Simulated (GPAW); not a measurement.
Band structure of YCuO2 (R-3m, 4 atoms in the cell).

```
YCuO2
1.0
    1.76533     1.01921     5.67273
   -1.76533     1.01921     5.67273
    0.00000    -2.03843     5.67273
Y Cu O
1 1 2
Direct
  0.50000   0.50000   0.50000
  0.00000   0.00000   0.00000
  0.10644   0.10644   0.10644
  0.89356   0.89356   0.89356
```

Method: LDA (Perdew-Wang 92), GPAW PAW datasets LDA (gpaw-data 1.0.1) (plane waves; GPAW 25.7.0).

Settings: mode = pw; ecut = 950 eV; xc = LDA; kpts = 6 6 6; mesh shift (steps) = 0 0 0; occupations.name = fermi-dirac; occupations.width = 0 eV; nbands = -4; convergence.forces = 0.001 eV/Å; convergence.bands = -2; symmetry.symmorphic = false; symmetry.tolerance = 0.0005; maxiter = 120; bandpath_npoints = 40.

The starting cell comes from a database of computed structures (which also holds hypothetical and non-ambient phases and stackings), without a prior relaxation at this level.

Q: Predict the gap along the standard path and the places of the band edges.

A: The gap along the path is 2.64 eV, from Z to L; the smallest direct gap on it is 2.71 eV. Another conduction valley lies within 0.1 eV, so the order of the valleys is not sure.

Levels in eV from the top of the valence band on the SCF mesh, bands 14 to 21:
| point | 14 | 15 | 16 | 17 | 18 | 19 | 20 | 21 |
|---|---|---|---|---|---|---|---|---|
| Γ | -1.08 | -1.08 | -0.69 | -0.69 | 2.70 | 4.84 | 4.84 | 5.85 |
| L | -0.80 | -0.22 | -0.18 | -0.07 | 2.64 | 4.24 | 5.61 | 6.43 |
| B1 | -0.97 | -0.47 | -0.26 | -0.09 | 3.66 | 4.51 | 5.05 | 5.36 |
| B | -0.97 | -0.47 | -0.26 | -0.09 | 3.66 | 4.51 | 5.05 | 5.36 |
| Z | -1.07 | -1.07 | 0.00 | 0.00 | 4.11 | 4.12 | 4.79 | 4.79 |
| X | -0.98 | -0.49 | -0.22 | -0.10 | 3.59 | 4.56 | 5.01 | 5.56 |
| Q | -0.98 | -0.49 | -0.22 | -0.10 | 3.59 | 4.56 | 5.01 | 5.56 |
| F | -0.80 | -0.66 | -0.45 | -0.14 | 3.55 | 4.19 | 5.01 | 5.84 |
| P1 | -0.80 | -0.47 | -0.34 | -0.17 | 3.15 | 4.30 | 5.15 | 6.16 |
| P | -0.80 | -0.47 | -0.34 | -0.17 | 3.15 | 4.30 | 5.15 | 6.16 |
